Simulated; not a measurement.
Take GaAgS2 in the chalcopyrite structure (space group I-42d, No. 122; a = 5.651 Å, c = 10.499 Å) as the base. Axes: x, y, z lie along a, b, c of the conventional cell.

All numbers come from Kohn–Sham DFT with the PBEsol functional, run with PAW and 420 eV plane waves, no spin-orbit coupling.

Perturbation: the cell is stretched by 2.87 % along y with no lateral relaxation; the atoms relax in the strained cell.

**Question.** Predict the stress tensor and what it implies for the stiffness.

**Answer.** Stress of the strained cell less that of the base (GPa, compression positive):
```
  -1.68    0.00    0.00
   0.00   -2.58    0.00
   0.00    0.00   -1.64
```

Then −Δσ_ii/ε with ε = 0.0287 gives secant stiffness values (nonlinear terms included at this strain): C22 ≈ 90 GPa, C12 ≈ 58 GPa and C23 ≈ 57 GPa.

As a check, the harmonic strain energy −½ V₀ Δσ:ε is 4.8 meV/atom; the computed energy rise is 4.9 meV/atom.

Stability against distortions was not tested.
